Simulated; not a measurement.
SnO2 (P4_2/mnm), PBE, rigid bands run with an electronic-structure code. Band gap 1.02 eV, N_c = 2.00e18 cm⁻³ and N_v = 5.00e19 cm⁻³ at 300 K, conductivity masses along x (a = (4.77, 0.00, 0.00) Å; b = (0.00, 4.77, 0.00) Å; c = (0.00, 0.00, 3.21) Å) of 0.205 mₑ (electrons) and 1.45 mₑ (holes). Take k_BT = 0.02585 eV.

### Question
A film of it is 8 nm thick, with its normal along the direction named. Estimate the confinement energies in an infinite well.

### Answer
ħ²π²/(2m t²) = 0.376 eV·nm²/(m/mₑ × t²) gives 28.7 meV for electrons and 4.05 meV for holes, so the gap would widen to about 1.05 eV. Finite barriers and nonparabolic bands lower this, and with several valleys or bands the heaviest mass along the normal sets the lowest level, not this average.

### Question
What thermal injection velocity √(2k_BT/πm) limits a ballistic channel along the direction named?

### Answer
1.19e7 cm/s for electrons and 4.47e6 cm/s for holes, a ratio of √(m_h/m_e) = 2.66, for dilute carriers.

### Question
Find the intrinsic carrier density and the intrinsic Fermi level.

### Answer
n_i = √(N_c N_v) exp(−E_g/2k_BT) = 1.00e19 × exp(−19.73) = 2.7e10 cm⁻³. The level lies (k_BT/2) ln(N_v/N_c) = 42 meV from mid-gap (positive towards the conduction band). Each 0.1 eV added to the gap lowers n_i by a factor of 6.9. PBE puts the gap of SnO2 far too low, so the real n_i is many orders of magnitude smaller.

Rigid bands with the computed gap; masses take one relaxation time for all states. Spin-orbit coupling is left out; where it splits the top of the valence band, N_v and the p-type Seebeck coefficient come out somewhat high without it. Geometry: cell and atoms relaxed with PBEsol.
